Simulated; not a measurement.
Start of a relaxation of a free linear chain of Pt atoms:

```
CELL_PARAMETERS angstrom
     11.00000     0.00000     0.00000
      0.00000    11.00000     0.00000
      0.00000     0.00000     4.80000
ATOMIC_POSITIONS crystal
  Pt 0.50000 0.50000 0.00000
  Pt 0.50000 0.50000 0.50000
```
Starting moments (μB, in the order of the record's atoms Pt Pt): 0.5 0.5.

All values below come from PBE (plane waves to 420 eV, PAW). Mesh 1×1×64. Collinear spin, started with parallel moments. Isolated but for its images some 11 Å away. A hypothetical model. Values not marked SOC lack spin–orbit coupling. Fermi–Dirac width 0.02 eV. The period is free, but symmetry keeps the chain straight and evenly spaced, so zigzag or paired chains, which may lie lower, are not reached.

### Question
What does it relax into, and how much energy is released?

### Answer
It stays a straight, even chain with a shorter period, and its starting moments vanish. The free energy falls by 0.041 eV a period.

```
CELL_PARAMETERS angstrom
     11.00000     0.00000     0.00000
      0.00000    11.00000     0.00000
      0.00000     0.00000     4.69967
ATOMIC_POSITIONS crystal
  Pt 0.50000 0.50000 0.00000
  Pt 0.50000 0.50000 0.50000
```
